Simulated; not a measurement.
Structure of molten gallium oxide (Ga$_{24}$O$_{35}$) (periodic cell): The frame is taken from the liquid, at a set temperature of 2400 K (mean kinetic temperature of the stretch 2247 K), run with the CHGNet potential and a short-range wall. O atoms were pushed apart under 1.9 Å during the dynamics, to hinder bonds among them. The volume is set by the preparation, not predicted. It is a model cell: composition and starting density were chosen by hand, and all elements were melted together. Formal charges leave 2 electrons over. The stretch lasted under a few ps.

```
Ga24O35
1.0
    9.23864     0.00000     0.00000
    0.00000     9.23864     0.00000
    0.00000     0.00000     9.23864
Ga O
24 35
Cartesian
  1.19934   6.39864   8.67745
  6.78620   0.32973   3.27195
  4.21808   8.23644   7.27009
  2.15526   1.57789   6.31159
  1.05917   4.84106   6.73861
  2.65585   8.49484   1.27777
  3.92827   1.60550   0.11051
  3.37370   0.40123   3.81736
  8.51421   1.98355   6.12638
  3.93472   5.13622   6.01010
  0.26403   8.46589   4.68305
  8.61426   2.63878   3.29384
  5.84459   7.04850   4.19561
  0.15003   0.10011   8.22330
  3.08257   3.39253   2.90566
  2.20940   6.44732   3.89837
  7.43956   4.75867   5.74367
  0.74412   2.63263   9.09420
  7.03468   6.92198   7.94187
  5.35115   2.21559   7.17227
  5.95245   5.25987   1.55224
  8.67888   7.48650   1.67959
  7.18878   1.37728   0.57207
  0.82168   4.69416   2.30974
  3.61995   3.45338   6.65625
  1.60744   4.50461   8.57763
  4.00974   9.03664   0.51161
  0.91724   3.09213   6.31864
  0.22898   5.95816   1.06639
  2.16770   5.27988   5.23037
  7.21337   8.28488   4.49834
  9.21605   0.27248   6.45941
  5.94227   5.52497   5.95797
  3.20523   2.32078   4.33894
  2.06083   0.06884   5.02400
  3.24821   7.58664   2.69512
  8.69742   4.49150   4.18333
  7.37829   8.96190   1.50846
  0.47650   7.44331   3.31756
  2.75472   7.37005   8.17673
  4.60750   3.80614   1.70787
  5.08522   8.91661   3.72509
  1.73208   1.48060   8.16011
  4.14737   0.73590   7.04938
  9.07238   1.28284   4.41790
  0.36770   3.03393   1.78093
  7.08145   2.22333   2.49163
  5.65454   1.81055   0.03380
  3.04239   2.03550   1.57652
  5.89655   7.89386   7.16814
  8.65581   5.68516   6.85052
  6.76452   2.81673   6.12047
  8.44651   1.97251   8.36301
  0.72700   8.97053   0.81454
  2.34808   4.89252   2.72200
  8.54782   7.81079   8.54653
  6.97504   5.35374   8.96544
  4.02640   7.02201   5.67694
  6.69222   6.39548   2.90517
```

Calculation: PBE, scalar-relativistic without spin-orbit coupling (plane waves to 420 eV, PAW). Sampling: the zone centre alone; Fermi-Dirac width 0.1 eV; no spin polarisation.

Q: What static pressure (without the ions' kinetic part) does the frame have on this sampling and cutoff?

A: 4.55 GPa

Q: Give the DFT forces beside those of the CHGNet potential, and the mean absolute difference of the components.

A: 
```csv
atom,Fx,Fy,Fz,Fx CHGNet,Fy CHGNet,Fz CHGNet
Ga1,0.18,0.76,0.93,0.52,0.63,0.39
Ga2,-0.56,0.75,-0.72,-0.57,0.34,-0.52
Ga3,-2.25,-2.88,0.37,-2.16,-3.26,0.46
Ga4,1.41,1.26,-1.14,1.39,1.42,-0.99
Ga5,0.19,-1.04,-1.05,0.16,-0.73,-0.58
Ga6,-4.78,-0.63,-0.35,-4.12,-0.49,-0.85
Ga7,-2.43,-1.26,0.89,-2.04,-1.19,1.15
Ga8,1.56,0.84,-0.41,1.45,0.64,-0.20
Ga9,0.22,0.33,0.05,0.48,0.23,0.16
Ga10,1.48,0.60,0.57,1.17,0.58,0.35
Ga11,-2.04,4.26,3.17,-2.03,4.08,3.23
Ga12,0.26,1.28,1.16,0.28,1.55,1.64
Ga13,-3.04,2.49,4.98,-3.08,2.42,4.74
Ga14,1.54,0.26,1.61,1.52,0.29,1.14
Ga15,5.01,-4.67,-1.32,5.03,-4.95,-1.32
Ga16,1.19,2.70,-1.37,1.15,2.52,-1.25
Ga17,2.82,-1.81,-1.26,2.89,-1.43,-1.16
Ga18,1.38,3.40,1.56,1.53,3.37,1.54
Ga19,1.66,-2.82,1.46,1.40,-2.60,1.30
Ga20,-1.24,1.03,-0.75,-1.43,0.93,-0.59
Ga21,-0.60,-1.67,-1.47,-0.51,-1.62,-1.34
Ga22,-0.60,2.48,-0.88,-0.45,2.14,-1.05
Ga23,2.80,-0.41,2.27,2.42,-0.43,1.92
Ga24,-9.03,0.65,-2.26,-8.58,0.67,-2.07
O25,2.25,-0.67,1.28,2.41,-0.92,1.27
O26,-0.71,-0.14,-0.37,-0.98,0.08,-0.28
O27,3.60,1.29,-2.63,3.07,1.16,-2.25
O28,-1.85,-2.32,-0.78,-1.76,-2.45,-0.89
O29,0.29,0.07,0.19,0.57,-0.04,0.41
O30,-0.60,-0.62,1.58,-0.62,-0.43,1.42
O31,3.29,0.47,1.24,3.73,0.54,1.01
O32,-0.06,-1.15,-0.49,-0.35,-1.09,0.05
O33,-2.43,0.86,-1.27,-2.02,0.44,-1.22
O34,-0.01,-1.72,0.24,0.01,-1.73,0.17
O35,-0.40,-0.82,0.81,-0.06,-0.89,0.49
O36,-1.34,-1.03,1.95,-1.57,-1.09,2.08
O37,-0.27,-1.72,-1.00,-0.49,-1.89,-0.93
O38,-0.09,-0.26,0.69,-0.31,0.16,0.81
O39,1.10,-2.06,-0.96,1.03,-2.03,-1.12
O40,-1.78,-0.81,0.59,-1.72,-0.67,0.61
O41,2.01,2.83,0.54,2.12,3.41,0.63
O42,-0.81,1.21,-0.19,-1.05,1.48,-0.36
O43,1.90,-1.66,0.26,1.42,-1.75,0.32
O44,-0.78,3.57,-0.61,-0.62,3.72,-0.66
O45,-1.06,0.48,-1.47,-1.09,0.78,-1.92
O46,0.54,-0.52,-1.58,0.44,-0.63,-1.79
O47,-1.46,-2.09,-0.77,-1.40,-2.17,-0.64
O48,-0.38,2.05,-3.79,-0.10,1.70,-3.83
O49,-2.23,-0.45,1.06,-2.22,-0.46,0.83
O50,1.36,1.61,-0.02,1.33,1.26,0.36
O51,-0.04,0.14,-0.43,0.07,-0.15,-0.64
O52,1.31,-0.47,-0.06,1.29,-0.23,0.03
O53,-1.93,-1.19,1.22,-1.96,-1.08,1.12
O54,2.16,-0.73,1.46,2.16,-0.53,1.51
O55,4.66,4.85,1.45,4.24,5.24,1.42
O56,-0.41,-2.41,0.18,-0.36,-2.23,0.24
O57,-1.74,0.58,2.14,-2.12,0.70,2.15
O58,-0.47,-0.17,-1.66,-0.57,-0.16,-1.53
O59,1.27,-2.91,-4.82,1.07,-3.13,-4.98
```
(forces in eV/Å)
Mean absolute difference 0.180 eV/Å against an r.m.s. DFT component of 1.90 eV/Å.
